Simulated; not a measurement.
Consider this model of molten In24O38Hf. The frame is taken from the liquid, at a set temperature of 2400 K (mean kinetic temperature of the stretch 2454 K), run with the CHGNet potential and a short-range wall. O atoms were pushed apart under 1.9 Å during the dynamics, to hinder bonds among them. The volume is set by the preparation, not predicted. It is a model cell: composition and starting density were chosen by hand, and all elements were melted together. Levels lie close to the Fermi energy in this frame, and no moments were tried. The stretch lasted under a few ps.

```yaml
crystal:
  lattice:
    - [9.61548, 0.00000, 0.00000]
    - [0.00000, 9.61548, 0.00000]
    - [0.00000, 0.00000, 9.61548]
  atoms:
    - { symbol: In, position: [0.79587, 0.59452, 0.67003] }
    - { symbol: In, position: [0.98293, 0.91342, 0.76677] }
    - { symbol: In, position: [0.56195, 0.91229, 0.44500] }
    - { symbol: In, position: [0.52562, 0.45969, 0.84120] }
    - { symbol: In, position: [0.13205, 0.57060, 0.86971] }
    - { symbol: In, position: [0.04733, 0.26561, 0.19275] }
    - { symbol: In, position: [0.21234, 0.92008, 0.45333] }
    - { symbol: In, position: [0.83004, 0.55224, 0.15600] }
    - { symbol: In, position: [0.09141, 0.47813, 0.52915] }
    - { symbol: In, position: [0.86136, 0.31432, 0.86003] }
    - { symbol: In, position: [0.42777, 0.72409, 0.20121] }
    - { symbol: In, position: [0.39966, 0.57697, 0.56930] }
    - { symbol: In, position: [0.35576, 0.89144, 0.78707] }
    - { symbol: In, position: [0.22791, 0.19822, 0.90461] }
    - { symbol: In, position: [0.45617, 0.40327, 0.17643] }
    - { symbol: In, position: [0.08009, 0.89835, 0.08945] }
    - { symbol: In, position: [0.92828, 0.14530, 0.55298] }
    - { symbol: In, position: [0.43188, 0.02960, 0.11593] }
    - { symbol: In, position: [0.34092, 0.17609, 0.52891] }
    - { symbol: In, position: [0.62845, 0.32663, 0.45642] }
    - { symbol: In, position: [0.72992, 0.81941, 0.98122] }
    - { symbol: In, position: [0.61650, 0.07591, 0.80783] }
    - { symbol: In, position: [0.09022, 0.65278, 0.30213] }
    - { symbol: In, position: [0.82846, 0.85236, 0.34151] }
    - { symbol: O, position: [0.90339, 0.41061, 0.64893] }
    - { symbol: O, position: [0.62245, 0.03981, 0.02580] }
    - { symbol: O, position: [0.40402, 0.08580, 0.88955] }
    - { symbol: O, position: [0.60462, 0.50022, 0.64845] }
    - { symbol: O, position: [0.05798, 0.87110, 0.30006] }
    - { symbol: O, position: [0.35253, 0.62421, 0.81351] }
    - { symbol: O, position: [0.82578, 0.91691, 0.57007] }
    - { symbol: O, position: [0.85202, 0.36206, 0.06094] }
    - { symbol: O, position: [0.17804, 0.85142, 0.90642] }
    - { symbol: O, position: [0.43949, 0.35019, 0.48056] }
    - { symbol: O, position: [0.27996, 0.87888, 0.21315] }
    - { symbol: O, position: [0.40298, 0.01572, 0.37466] }
    - { symbol: O, position: [0.51966, 0.63272, 0.38508] }
    - { symbol: O, position: [0.86478, 0.62634, 0.36552] }
    - { symbol: O, position: [0.71613, 0.01819, 0.31375] }
    - { symbol: O, position: [0.36134, 0.83871, 0.57876] }
    - { symbol: O, position: [0.18803, 0.11011, 0.09654] }
    - { symbol: O, position: [0.40553, 0.32328, 0.94282] }
    - { symbol: O, position: [0.65080, 0.29607, 0.84587] }
    - { symbol: O, position: [0.23078, 0.03133, 0.63558] }
    - { symbol: O, position: [0.96858, 0.16810, 0.77960] }
    - { symbol: O, position: [0.11146, 0.12666, 0.43794] }
    - { symbol: O, position: [0.08047, 0.37970, 0.90058] }
    - { symbol: O, position: [0.62500, 0.84108, 0.77353] }
    - { symbol: O, position: [0.27282, 0.55604, 0.17854] }
    - { symbol: O, position: [0.26643, 0.43706, 0.63901] }
    - { symbol: O, position: [0.91470, 0.92085, 0.95118] }
    - { symbol: O, position: [0.83003, 0.27179, 0.36602] }
    - { symbol: O, position: [0.50126, 0.23403, 0.25091] }
    - { symbol: O, position: [0.98870, 0.61936, 0.73099] }
    - { symbol: O, position: [0.98674, 0.67714, 0.09037] }
    - { symbol: O, position: [0.12749, 0.69559, 0.54227] }
    - { symbol: O, position: [0.66102, 0.42333, 0.22064] }
    - { symbol: O, position: [0.63526, 0.77231, 0.14393] }
    - { symbol: O, position: [0.91642, 0.10971, 0.11145] }
    - { symbol: O, position: [0.57645, 0.09571, 0.55424] }
    - { symbol: O, position: [0.12304, 0.42981, 0.31015] }
    - { symbol: O, position: [0.71884, 0.57833, 0.91468] }
    - { symbol: Hf, position: [0.73781, 0.19239, 0.17042] }
```

The numbers are results of PBE, scalar-relativistic without spin-orbit coupling (plane waves to 420 eV, PAW), not measurements. Sampling: the zone centre alone; Fermi-Dirac width 0.1 eV; no spin polarisation. One k-point is coarse where levels lie close to the Fermi energy, as here: forces can move by some tenths of an eV/Å on a denser mesh.

Problem. What static pressure (without the ions' kinetic part) does the frame have on this sampling and cutoff?

Solution. 6.02 GPa

Problem. Give the DFT forces beside those of the CHGNet potential, and the mean absolute difference of the components.

Solution. 
```csv
atom,Fx,Fy,Fz,Fx CHGNet,Fy CHGNet,Fz CHGNet
In1,-2.10,0.82,0.56,-2.04,0.83,0.79
In2,1.33,-0.39,-3.36,1.14,-0.66,-3.13
In3,0.71,-1.24,2.18,0.50,-1.59,1.76
In4,-0.74,2.79,1.06,-0.86,2.34,1.00
In5,3.04,2.36,0.99,2.71,2.08,0.83
In6,0.34,-0.75,0.41,0.13,-0.92,0.51
In7,-1.65,-0.99,-1.82,-1.35,-0.97,-1.44
In8,-2.58,-0.32,-0.35,-2.41,-0.06,-0.40
In9,-1.79,-1.18,1.46,-1.44,-0.97,1.48
In10,0.30,2.80,-0.54,0.02,2.70,-0.43
In11,0.08,-2.00,0.36,-0.04,-1.78,0.49
In12,1.34,2.32,-0.67,1.08,2.09,-0.79
In13,0.12,-1.88,-0.33,0.27,-1.61,-0.32
In14,-2.06,2.55,-0.93,-1.84,2.42,-0.92
In15,-3.77,4.68,-2.69,-3.51,4.29,-2.64
In16,0.32,1.26,0.00,0.46,1.31,0.07
In17,-0.50,0.60,-0.62,-0.45,0.36,-0.47
In18,-2.03,1.54,2.02,-2.01,1.43,2.04
In19,0.27,0.57,-0.51,0.15,0.55,-0.22
In20,4.94,-0.65,-0.71,4.31,-0.82,-0.88
In21,0.40,-0.27,-4.26,0.07,-0.40,-4.35
In22,-0.20,0.49,-1.79,-0.10,0.22,-1.96
In23,0.42,-0.27,-0.97,0.64,-0.62,-0.79
In24,2.53,-2.08,0.92,1.85,-1.73,0.73
O25,0.02,-2.41,-1.72,-0.01,-2.37,-1.86
O26,2.16,0.55,1.01,2.12,0.65,1.07
O27,0.31,-2.65,-1.03,0.08,-2.66,-0.92
O28,0.00,0.50,-2.07,0.03,0.43,-1.94
O29,-2.55,-0.17,1.21,-2.67,-0.12,1.36
O30,0.20,0.33,0.11,0.28,0.65,0.11
O31,1.62,0.55,0.20,2.03,0.96,0.15
O32,0.61,-1.08,2.30,0.68,-1.35,2.34
O33,-0.09,-0.33,-1.73,-0.12,-0.45,-1.62
O34,-3.55,1.54,0.00,-3.13,2.03,0.21
O35,1.66,-0.79,-1.82,1.53,-0.66,-1.65
O36,-1.90,1.49,-1.37,-1.73,1.11,-1.61
O37,-0.83,1.44,0.42,-0.85,1.66,0.35
O38,0.22,1.03,0.06,0.44,0.95,0.04
O39,-1.03,0.95,-0.94,-0.66,0.93,-1.15
O40,3.10,-2.86,-0.04,3.01,-3.16,0.10
O41,0.69,0.62,0.16,0.70,0.38,0.23
O42,-0.98,1.16,2.38,-0.94,1.40,2.24
O43,1.46,-3.43,-0.41,1.35,-3.12,-0.37
O44,-0.75,1.00,3.68,-0.58,0.84,3.60
O45,1.67,-4.68,-2.60,1.79,-4.71,-2.61
O46,-0.19,1.21,-0.87,-0.70,1.40,-1.34
O47,0.66,-2.66,1.22,0.62,-2.30,1.17
O48,-0.50,1.66,1.15,-0.65,1.70,1.27
O49,2.47,1.01,-0.78,2.59,1.19,-0.67
O50,-1.64,-1.78,1.03,-1.73,-1.88,0.83
O51,-2.18,-0.46,1.52,-1.97,-0.48,1.00
O52,-0.47,-0.79,0.81,-0.31,-0.78,0.51
O53,1.43,-6.43,0.28,1.40,-6.30,-0.10
O54,0.42,3.01,0.35,0.53,3.03,0.51
O55,1.18,0.17,-0.02,1.27,0.13,-0.04
O56,0.81,0.24,-2.44,0.66,0.40,-2.78
O57,0.74,0.22,0.22,0.84,0.16,0.14
O58,-1.74,-1.21,3.70,-1.60,-1.15,3.85
O59,-0.56,0.29,1.20,-0.43,0.65,1.57
O60,0.19,1.89,2.74,0.35,2.01,2.99
O61,-1.20,-0.74,1.08,-1.41,-0.67,1.32
O62,0.18,0.62,-0.16,0.21,0.83,-0.18
Hf63,-0.34,0.26,0.77,-0.32,0.20,0.95
```
(forces in eV/Å)
Mean absolute difference 0.167 eV/Å against an r.m.s. DFT component of 1.68 eV/Å.
